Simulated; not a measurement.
**Y5Si3 (P6₃/mcm, No. 193; cell taken from a computed entry)**

All values below come from PBE-D4 (plane waves, PAW).

Settings: plane-wave cutoff 500 eV, scalar-relativistic PAW data made under PBE.

Cell (relaxed at this level):

```cif
data_Si6Y10
_chemical_formula_sum 'Y10 Si6'
_space_group_name_H-M_alt 'P 1'
_space_group_IT_number 1
_cell_length_a 8.39099
_cell_length_b 8.39099
_cell_length_c 6.30228
_cell_angle_alpha 90.000
_cell_angle_beta 90.000
_cell_angle_gamma 120.000
loop_
_space_group_symop_operation_xyz
  'x, y, z'
loop_
_atom_site_label
_atom_site_type_symbol
_atom_site_fract_x
_atom_site_fract_y
_atom_site_fract_z
_atom_site_occupancy
Y1 Y 0.00000 0.75660 0.75000 1
Y2 Y 0.00000 0.24340 0.25000 1
Y3 Y 0.24340 0.00000 0.25000 1
Y4 Y 0.75660 0.00000 0.75000 1
Y5 Y 0.24340 0.24340 0.75000 1
Y6 Y 0.75660 0.75660 0.25000 1
Y7 Y 0.33333 0.66667 0.50000 1
Y8 Y 0.66667 0.33333 0.50000 1
Y9 Y 0.66667 0.33333 0.00000 1
Y10 Y 0.33333 0.66667 0.00000 1
Si1 Si 0.39469 0.00000 0.75000 1
Si2 Si 0.60531 0.00000 0.25000 1
Si3 Si 0.39469 0.39469 0.25000 1
Si4 Si 0.60531 0.60531 0.75000 1
Si5 Si 0.00000 0.39469 0.75000 1
Si6 Si 0.00000 0.60531 0.25000 1
```

```json
{
  "volume_per_atom": "24.02 Å³/atom",
  "lattice_constant_a": "8.391 Å",
  "lattice_parameter_c": "6.302 Å"
}
```

Note: the relaxation could not lower the start's symmetry, so the cell can be a saddle point above a distorted one.

Computed values are for the static lattice.

It cost very roughly 5 core-minutes of CPU time.

The program is a first-principles code.
